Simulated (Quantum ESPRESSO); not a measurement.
Output of a Quantum ESPRESSO run (abridged):

```
     Message from routine setup:
     using ibrav=0 with symmetry is DISCOURAGED, use correct ibrav instead
     G-vector sticks info
     --------------------
     sticks:   dense  smooth     PW     G-vecs:    dense   smooth      PW
     Sum         637     637    187                86449    86449   13893

     bravais-lattice index     =            0
     lattice parameter (alat)  =       6.1847  a.u.
     unit-cell volume          =    1377.0958 (a.u.)^3
     number of atoms/cell      =            4
     number of atomic types    =            1
     number of electrons       =        44.00
     number of Kohn-Sham states=           26
     kinetic-energy cutoff     =      60.0000  Ry
     charge density cutoff     =     240.0000  Ry
     scf convergence threshold =      1.0E-11
     mixing beta               =       0.3000
     number of iterations used =            8  local-TF  mixing
     Exchange-correlation= PBE
                           (   1   4   3   4   0   0   0)

     crystal axes: (cart. coord. in units of alat)
               a(1) = (   1.000000   0.000000   0.000000 )
               a(2) = (  -0.500000   0.866025   0.000000 )
               a(3) = (   0.000000   0.000000   6.721760 )

     reciprocal axes: (cart. coord. in units 2 pi/alat)
               b(1) = (  1.000000  0.577350 -0.000000 )
               b(2) = (  0.000000  1.154701  0.000000 )
               b(3) = (  0.000000 -0.000000  0.148771 )

     ./Sc_ONCV_PBE-1.0.oncvpsp.upf
     Pseudo is Norm-conserving, Zval = 11.0
     Using radial grid of 1662 points,  6 beta functions with:

     atomic species   valence    mass     pseudopotential
     Sc               11.00    44.95590     Sc( 1.00)

     12 Sym. Ops., with inversion, found

   Cartesian axes

     site n.     atom                  positions (alat units)
         1        Sc     tau(   1) = (   0.0000000   0.5773503   2.1388505  )
         2        Sc     tau(   2) = (   0.5000000   0.2886751   2.9535345  )
         3        Sc     tau(   3) = (   0.0000000   0.5773503   3.7682253  )
         4        Sc     tau(   4) = (   0.5000000   0.2886751   4.5829093  )

     number of k points=    19  Fermi-Dirac smearing, width (Ry)=  0.0073
                       cart. coord. in units 2pi/alat
        k(    1) = (   0.0000000   0.0000000   0.0000000), wk =   0.0138889
        k(    2) = (   0.0000000   0.0962250   0.0000000), wk =   0.0833333
        k(    3) = (   0.0000000   0.1924501   0.0000000), wk =   0.0833333
   [... 16 lines left out ...]

     Dense  grid:    86449 G-vectors     FFT dimensions: (  32,  32, 216)

     Initial potential from superposition of free atoms

     starting charge      43.9894, renormalised to      44.0000

     negative rho (up, down):  5.732E-06 0.000E+00

     Self-consistent Calculation

     iteration #  1     ecut=    60.00 Ry     beta= 0.30
     Davidson diagonalization with overlap
     ethr =  1.00E-02,  avg # of iterations =  2.8

     total energy              =    -367.38417868 Ry
     estimated scf accuracy    <       2.33275648 Ry

     iteration #  2     ecut=    60.00 Ry     beta= 0.30
     Davidson diagonalization with overlap
     ethr =  5.30E-03,  avg # of iterations =  1.0

     total energy              =    -367.29843638 Ry
     estimated scf accuracy    <       1.15844443 Ry

     iteration #  3     ecut=    60.00 Ry     beta= 0.30
     Davidson diagonalization with overlap
     ethr =  2.63E-03,  avg # of iterations =  2.2

     total energy              =    -367.33782599 Ry
     estimated scf accuracy    <       0.13672810 Ry

   [... 22 blocks of this kind left out ...]

     iteration # 26     ecut=    60.00 Ry     beta= 0.30
     Davidson diagonalization with overlap
     ethr =  1.78E-12,  avg # of iterations =  4.1

     total energy              =    -367.35902990 Ry
     estimated scf accuracy    <          5.6E-10 Ry

     iteration # 27     ecut=    60.00 Ry     beta= 0.30
     Davidson diagonalization with overlap
     ethr =  1.28E-12,  avg # of iterations =  1.4

     End of self-consistent calculation

          k = 0.0000 0.0000 0.0000 ( 10825 PWs)   bands (ev):

   -46.9964 -46.9964 -46.5692 -46.5400 -25.7008 -25.6944 -25.4233 -25.4233
   -25.4233 -25.4233 -25.2711 -25.0829 -25.0223 -25.0223 -24.9964 -24.9964
    -2.0104  -1.3350  -0.3364   0.7019   2.9272   2.9357   3.2412   3.6896
     4.2337   4.2560

          k = 0.0000 0.0962 0.0000 ( 10847 PWs)   bands (ev):

   -46.9938 -46.9938 -46.5663 -46.5379 -25.6969 -25.6912 -25.4441 -25.4435
   -25.4279 -25.4279 -25.2666 -25.0868 -25.0381 -25.0276 -25.0152 -25.0002
    -1.8574  -1.1860  -0.1927   0.8404   2.9287   2.9403   3.2053   3.6890
     4.0718   4.1268

   [... 17 blocks of this kind left out ...]

     the Fermi energy is     2.8491 ev

!    total energy              =    -367.35902990 Ry
     estimated scf accuracy    <          9.7E-12 Ry
     smearing contrib. (-TS)   =      -0.02309531 Ry
     internal energy E=F+TS    =    -367.33593460 Ry

     The total energy is F=E-TS. E is the sum of the following terms:
     one-electron contribution =   -1553.63157864 Ry
     hartree contribution      =     772.19692740 Ry
     xc contribution           =     -47.36445210 Ry
     ewald contribution        =     461.46316874 Ry

     convergence has been achieved in  27 iterations

     Forces acting on atoms (cartesian axes, Ry/au):

     atom    1 type  1   force =     0.00000000    0.00000000    0.00956904
     atom    2 type  1   force =     0.00000000    0.00000000   -0.00761336
     atom    3 type  1   force =    -0.00000000   -0.00000000    0.00761336
     atom    4 type  1   force =     0.00000000    0.00000000   -0.00956904

     Total force =     0.017293     Total SCF correction =     0.000016

          total   stress  (Ry/bohr**3)                   (kbar)     P=       -5.25
  -0.00001504   0.00000000   0.00000000           -2.21        0.00        0.00
   0.00000000  -0.00001504   0.00000000            0.00       -2.21        0.00
   0.00000000   0.00000000  -0.00007690            0.00        0.00      -11.31

   JOB DONE.
```

Task: Reconstruct the input of this run.

Result: Other spellings and defaults could give the same log, and not every line can be read from it. The input that was run (DFT, PBE, plane waves, SSSP 1.1.2 efficiency (PBE) pseudopotentials):

```fortran
&CONTROL
   calculation = 'scf',
   prefix = 'sc',
   outdir = './work',
   pseudo_dir = './',
   tprnfor = .true.,
   tstress = .true.,
/
&SYSTEM
   ibrav = 0,
   nat = 4,
   ntyp = 1,
   ecutwfc = 60,
   occupations = 'smearing',
   smearing = 'fd',
   degauss = 0.0073499,
/
&ELECTRONS
   conv_thr = 1.0e-11,
   mixing_beta = 0.3,
   mixing_mode = 'local-TF',
/
ATOMIC_SPECIES
Sc    44.9559  Sc_ONCV_PBE-1.0.oncvpsp.upf
ATOMIC_POSITIONS {angstrom}
Sc    0.0000000000    1.8895454717    7.0000059822
Sc    1.6363943801    0.9447727359    9.6662946611
Sc    0.0000000000    1.8895454717   12.3326053389
Sc    1.6363943801    0.9447727359   14.9988940178
K_POINTS {automatic}
12 12 1  0 0 0
CELL_PARAMETERS {angstrom}
   3.2727887603     0.0000000000     0.0000000000
  -1.6363943801     2.8343182076     0.0000000000
   0.0000000000     0.0000000000    21.9989000000
```

The starting cell comes from a database of computed structures (which also holds hypothetical and non-ambient phases and stackings), without a prior relaxation at this level. The slab is cut from that crystal, and its faces are unrelaxed. Its lattice was rescaled in the plane by a random factor within 2.5 % of one.
